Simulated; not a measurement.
A self-consistent single point of a (101) slab of AlP (cut from a parent of space group no. 216; 16 atoms in the cell) with the unnamed code

Level of theory: PBE, PAW files (plane waves; the unnamed code).

The input file:

Unnamed-code input:
```yaml
# AlP
crystal:
  lattice:
    - [5.472970, 0.000000, 0.000000]
    - [0.000000, 7.739948, 0.000000]
    - [0.000000, 0.000000, 17.805000]
  atoms:
    - { symbol: Al, position: [0.004441, 0.626835, 0.449247] }
    - { symbol: Al, position: [0.507914, 0.370063, 0.338121] }
    - { symbol: Al, position: [-0.019492, 0.119290, 0.441703] }
    - { symbol: Al, position: [0.503683, 0.873739, 0.336690] }
    - { symbol: Al, position: [-0.004642, 0.127319, 0.653416] }
    - { symbol: Al, position: [0.507226, 0.873622, 0.553697] }
    - { symbol: Al, position: [-0.020512, 0.614300, 0.662975] }
    - { symbol: Al, position: [0.477120, 0.370780, 0.552614] }
    - { symbol: P, position: [0.269352, 0.142296, 0.340670] }
    - { symbol: P, position: [0.742447, 0.374806, 0.447936] }
    - { symbol: P, position: [0.244633, 0.618618, 0.333903] }
    - { symbol: P, position: [0.744074, 0.881222, 0.450647] }
    - { symbol: P, position: [0.280509, 0.627962, 0.554742] }
    - { symbol: P, position: [0.761864, 0.858697, 0.669173] }
    - { symbol: P, position: [0.252708, 0.130608, 0.551403] }
    - { symbol: P, position: [0.748676, 0.389844, 0.663064] }
kpoints:
  mp_grid:
    grid: [5, 4, 1]
hamiltonian:
  xc: pbe
  pseudopotentials:
    paw: { folder: ./paw }
    kind: paw
scf:
  occupations:
    method: methfessel_paxton
    width: 0.2
output:
  forces: true
  eigenvalues: true
  stress: true
```

Output (repeated stretches shortened):

```
WARN basis.ecutwfc = 420 eV, the default
WARN dft: RAYON_NUM_THREADS=1 ignored (pool sized by the plan → 1); use --threads N
Pseudopotentials: kind: paw
Pseudopotential: Al, paw, valence charge 3
Pseudopotential: P, paw, valence charge 5
Crystal: 16 atoms, lattice volume = 754.229 Å³
Basis set: ecut = 420 eV, 14749 PW (Γ), exchange–correlation on 80×108×240 points (8 copies of the dense FFT grid, shifted against one another)
Bands: 48, of which v1, the nominal top of the filled ones, is band 32 counted from 1 (31 counted from 0)
Symmetry: 1 space group operations
Space group: P1 (ITA 1), of the structure as read, at distance tolerance 9.1e-5 Å
k-points: 11 of 20 (time reversal used)
Initial density: superposition of atomic densities (neutral atoms: chi_scale 0, normalization atom)
Initial wavefunctions: pseudopotential atomic-orbital guess
Eigensolver: davidson
Functional: x = pbe(κ = 0.804, μ = 0.2195149727645171), c = pbe(β = 0.06672455060314922)
SCF iter   1: F=—  HF=-10353.003866 eV  |F-HF|=—  |Δ(HF+E_count)|=         —  Δρ=3.45e-2  dr2=1.94e1  ethr=3.10e-3  ⟨swp⟩=10.4  Hψ=3415  notcnv=0
all-band conjugate gradients solve this SCF's bands
preconditioner: auto → Resta (q_TF=auto, 1.809 Å⁻¹)
SCF iter   2: F=—  HF=-10347.823662 eV  |F-HF|=—  |Δ(HF+E_count)|=    5.18e0  S|Δr|=    0.00e0  Δρ=1.43e-2  dr2=1.92e0  ethr=3.10e-3  ⟨swp⟩=4.0  Hψ=1108  notcnv=0  defer=127
SCF iter   3: F=—  HF=-10347.433343 eV  |F-HF|=—  |Δ(HF+E_count)|=   3.90e-1  S|Δr|=    0.00e0  Δρ=5.01e-3  dr2=2.41e-1  ethr=3.00e-3  ⟨swp⟩=2.8  Hψ=705  notcnv=0  defer=127
SCF iter   4: F=—  HF=-10347.459907 eV  |F-HF|=—  |Δ(HF+E_count)|=   2.66e-2  S|Δr|=    0.00e0  Δρ=1.86e-3  dr2=3.13e-1  ethr=3.77e-4  ⟨swp⟩=2.6  Hψ=689  notcnv=0  defer=117
SCF iter   5: F=—  HF=-10347.425650 eV  |F-HF|=—  |Δ(HF+E_count)|=   3.43e-2  S|Δr|=    0.00e0  Δρ=6.97e-4  dr2=1.26e-2  ethr=3.77e-4  ⟨swp⟩=3.5  Hψ=685  notcnv=0  defer=93
SCF iter   6: F=—  HF=-10347.427232 eV  |F-HF|=—  |Δ(HF+E_count)|=   1.58e-3  S|Δr|=    0.00e0  Δρ=2.72e-4  dr2=8.10e-4  ethr=1.97e-5  ⟨swp⟩=2.5  Hψ=771  notcnv=0  defer=93
SCF iter   7: F=—  HF=-10347.427855 eV  |F-HF|=—  |Δ(HF+E_count)|=   6.23e-4  S|Δr|=    0.00e0  Δρ=8.47e-5  dr2=1.04e-4  ethr=1.27e-6  ⟨swp⟩=2.1  Hψ=695  notcnv=0  defer=93
SCF iter   8: F=—  HF=-10347.427901 eV  |F-HF|=—  |Δ(HF+E_count)|=   4.60e-5  S|Δr|=    0.00e0  Δρ=2.29e-5  dr2=9.29e-6  ethr=1.63e-7  ⟨swp⟩=2.0  Hψ=695  notcnv=0  defer=93
SCF iter   9: F=—  HF=-10347.427965 eV  |F-HF|=—  |Δ(HF+E_count)|=   6.40e-5  S|Δr|=    0.00e0  Δρ=7.96e-6  dr2=1.20e-6  ethr=1.45e-8  ⟨swp⟩=2.5  Hψ=855  notcnv=0  defer=93
SCF iter  10: F=—  HF=-10347.427966 eV  |F-HF|=—  |Δ(HF+E_count)|=   2.19e-7  S|Δr|=    0.00e0  Δρ=2.44e-6  dr2=1.22e-7  ethr=1.88e-9  ⟨swp⟩=2.1  Hψ=729  notcnv=0  defer=93
SCF iter  11: F=-10347.427966 eV  HF=-10347.427966 eV  |F-HF|=2.22e-9  |Δ(HF+E_count)|=   3.35e-8  S|Δr|=    0.00e0  Δρ=8.13e-7  dr2=1.19e-8  ethr=1.56e-10  ⟨swp⟩=23.6  Hψ=4190  notcnv=0
WARN: on these k-points the computed levels leave a gap of 0.9581 eV at the electron count, 4.8 widths of the methfessel_paxton smearing (0.2000 eV) …
SCF 1 converged in 11 iterations: F = -10347.427966 eV  dr2 = 1.19e-8
SCF converged after 11 iterations
Stability not checked (fill_not_monotonic)
Free energy (F): -10347.427966 eV
Harris-Foulkes:  -10347.427966 eV  (|F-HF|=2.22e-9)
Internal energy: -10347.428614 eV  (E = F + TS)
E sigma→0 (E₀):  -10347.428128 eV
Entropy (-TS):   0.000648 eV (0.040 meV/atom)
Fermi energy:    -0.046573 eV
Step filling:    the computed levels leave a gap of 0.9581 eV = 4.8 smearing widths
--- Per-component energies (eV) ---
  E_band       = -310.992576
  E_kinetic    = 719.707656
  E_local      = -9087.832677  (includes V_loc(G=0)·N_el)
  E_nonlocal   = 341.668928
  E_hartree    = 4257.875356
  E_xc         = -876.889756
  E_vxc        = -710.274433  (∫ρ·V_xc dr)
  E_paw        = -8221.416053  (= ΣΔE_a)
  E_vpaw       = -90.018158  (= ΣTr[D̂ρ^β])
  E_aug_tail   = -0.000018  (compensation charges beyond the density's cutoff)
  E_ewald      = 2519.457951
  E_smearing   = 0.000648  (= −TS)
  E_closure    = 0.000000  (closes the sum)
  Σ components = -10347.427966   (vs F -10347.427966, Δ=0.00e0)
--- Forces (eV/Å), atoms counted from 1 ---
  atom   1  Al     0.31814069    -0.07295008    -0.12718620
  atom   2  Al    -0.60974278     1.51793302     1.26106473
  atom   3  Al     1.08219464     1.03986364     0.09508311
  atom   4  Al    -1.57818785     0.00720802     1.45161412
  atom   5  Al    -1.67115741    -0.16429344    -0.28508839
  atom   6  Al     0.12848674     0.67013048     1.57580474
  atom   7  Al     1.31420616     1.12102808    -1.91433802
  atom   8  Al     1.59950480     0.59952799     0.46541594
  atom   9  P     -0.46061969    -2.00171863    -1.05279497
  atom  10  P      1.09660855     0.24624624    -0.61702249
  atom  11  P      0.62927982     0.42010698    -0.79678605
  atom  12  P      0.91402942    -1.11657725    -1.77991722
  atom  13  P     -1.60202717    -0.04429749     0.77354925
  atom  14  P     -0.26663313     1.79560345     0.31205210
  atom  15  P     -0.15132774    -1.40999566     0.06762368
  atom  16  P     -0.74270467    -2.60781700     0.57093446
  max |Σ_I F_I| component: 5.04e-5 eV/Å
--- Stress (GPa, compression-positive) ---
       -0.183484       1.072986      -0.260869
        1.072989       0.846013       0.061533
       -0.260869       0.061533      -0.284647
  P = ⅓ Tr σ = 0.1260 GPa (1.260 kbar)
  The stress holds the Pulay correction. Without it, at fixed plane waves, as pw.x and ABINIT print it: P = 0.1201 GPa
--- Band table (eV; the first three rows and the last of 11) ---
  k-point 0: bands = ["-11.9813", "-10.8880", "-10.5913", "-10.4957", "-9.9032", "-9.7797", "-9.4192", "-9.4018", "-5.8730", "-5.7470", "-5.5380", "-5.1860", "-5.1310", "-4.9704", "-3.8068", "-3.5803", "-3.4231", "-3.3481", "-3.0074", "-2.7741", [...]
  k-point 1: bands = ["-11.8725", "-11.0691", "-10.7687", "-10.3121", "-9.8415", "-9.7505", "-9.5596", "-9.3624", "-5.8302", "-5.7023", "-5.5370", "-5.0342", "-4.9037", "-4.3772", "-3.9577", "-3.7932", "-3.4573", "-3.2802", "-3.0882", "-2.9258", [...]
  k-point 2: bands = ["-11.6224", "-11.4688", "-10.5735", "-10.4725", "-9.7475", "-9.7259", "-9.5295", "-9.4758", "-5.8079", "-5.6020", "-5.2604", "-5.1602", "-4.2992", "-4.1225", "-3.9823", "-3.8921", "-3.3844", "-3.2564", "-3.1795", "-3.0612", [...]
  k-point 10: bands = ["-11.4033", "-10.9098", "-10.6952", "-10.4254", "-10.2343", "-10.0539", "-9.5278", "-9.4520", "-5.8706", "-5.6835", "-5.5544", "-5.3617", "-5.1687", "-5.0171", "-4.4128", "-3.7494", "-3.5631", "-3.5330", "-2.8264", "-2.6570", [...]
```

The run converged in 11 iterations.

The starting cell comes from a database of computed structures (which also holds hypothetical and non-ambient phases and stackings), without a prior relaxation at this level. The slab is cut from that crystal, and its faces are unrelaxed. Its atoms were displaced at random. Spin polarisation is off, though cut faces can carry moments; a gap of a slab can lie between surface states. Forces in this geometry exceed 1 eV/Å.

Cost on one core of a shared machine: roughly 50 s.
